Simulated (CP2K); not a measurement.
CP2K run on Os (P-1, 2 atoms in the cell): self-consistent single point.

Computed with LDA (Pade form), GPW, DZVP-MOLOPT-SR-GTH basis, GTH-PADE potentials (GTH_POTENTIALS) in CP2K.

```xyz
2
Lattice="2.7461 0.0000 0.0000 -1.3731 2.3782 0.0000 0.0000 0.0000 4.3263" Properties=species:S:1:pos:R:3 pbc="T T T"
Os    -0.0062     1.5703     1.0963
Os     1.3792     0.8079     3.2300
```

Reference input (self-consistent single point, DFT PBE, GPW, DZVP-MOLOPT-SR-GTH basis, GTH-PBE potentials (GTH_POTENTIALS)): CUTOFF = 500 Ry; REL_CUTOFF = 50 Ry; SMEAR/METHOD = FERMI_DIRAC; ELECTRONIC_TEMPERATURE = 1160.45 K; KPOINTS/SCHEME = MONKHORST-PACK 9 9 5; XC_FUNCTIONAL = PBE; Os/BASIS_SET = DZVP-MOLOPT-SR-GTH; Os/POTENTIAL = GTH-PBE-q16; METHOD = GPW; EPS_DEFAULT = 1e-10; NGRIDS = 5; SCF_GUESS = ATOMIC. This run's input differs from it in these lines:

```diff
@@ -42,3 +42,3 @@
     &XC
-      &XC_FUNCTIONAL PBE
+      &XC_FUNCTIONAL PADE
       &END XC_FUNCTIONAL
@@ -73,3 +73,3 @@
       BASIS_SET DZVP-MOLOPT-SR-GTH
-      POTENTIAL GTH-PBE-q16
+      POTENTIAL GTH-PADE-q16
     &END KIND
```

Output (repeated stretches shortened):

```
 SCF WAVEFUNCTION OPTIMIZATION

  Step     Update method      Time    Convergence         Total energy    Change
     1 NoMix/Diag. 0.20E+00      -     0.75546978      -184.4775023242 -1.84E+02
     2 Broy./Diag. 0.20E+00      -     0.00593905      -183.7322343623  7.45E-01
     3 Broy./Diag. 0.20E+00      -     0.01855843      -183.6960680027  3.62E-02
     4 Broy./Diag. 0.20E+00      -     0.00311527      -183.5178389205  1.78E-01
     5 Broy./Diag. 0.20E+00      -     0.00174758      -183.6396641584 -1.22E-01
     6 Broy./Diag. 0.20E+00      -     0.00011215      -183.6694340270 -2.98E-02
     7 Broy./Diag. 0.20E+00      -     0.00003687      -183.6707969028 -1.36E-03
     8 Broy./Diag. 0.20E+00      -     0.00003552      -183.6701000029  6.97E-04
     9 Broy./Diag. 0.20E+00      -     0.00000218      -183.6698500378  2.50E-04
    10 Broy./Diag. 0.20E+00      -     0.00000877      -183.6698095936  4.04E-05
    11 Broy./Diag. 0.20E+00      -     0.00000008      -183.6698114984 -1.90E-06
  *** SCF run converged in    11 steps ***

  Overlap energy of the core charge distribution:               0.00000000238222
  Self energy of the core charge distribution:               -277.75487190043384
  Core Hamiltonian energy:                                     62.28949910736192
  Hartree energy:                                              50.82810845214954
  Exchange-correlation energy:                                -19.03146431016219
  Electronic entropic energy:                                  -0.00108284993457
  Fermi energy:                                                 0.68504609533921

  Total energy:                                              -183.66981149844688
  Total energy (extrapolated to T->0):                       -183.66927007347959

   [... lines left out ...]

 STRESS| Analytical stress tensor [bar]
 STRESS|                        x                   y                   z
 STRESS|      x       -3.18348684063E+05   1.37493981366E+03  -8.77546005764E+02
 STRESS|      y        1.37493981366E+03  -3.25511231967E+05  -1.99922958041E+03
 STRESS|      z       -8.77546005764E+02  -1.99922958041E+03  -3.07454413911E+05
 STRESS| 1/3 Trace                                            -3.17104776647E+05
```

The run converged in 11 iterations. Against the reference run the pressure goes from 0.22 to -31.71 GPa and the largest force hardly changes (0.622 to 0.616 eV/Å).

The starting cell comes from a database of computed structures (which also holds hypothetical and non-ambient phases and stackings), without a prior relaxation at this level. Its atoms were displaced at random from the sites of space group no. 194. Spin polarisation is off. Values carry the incompleteness of an atom-centred basis. With a pressure of about -32 GPa the cell is away from its equilibrium volume at this level. The pseudopotential changed along with the functional, and the pressure shift is much larger than LDA in place of PBE normally gives for Os, so it should not be read as the effect of the functional alone: the potential and the small basis probably add much of it.

Cost on one core of a shared machine: roughly 30 s.
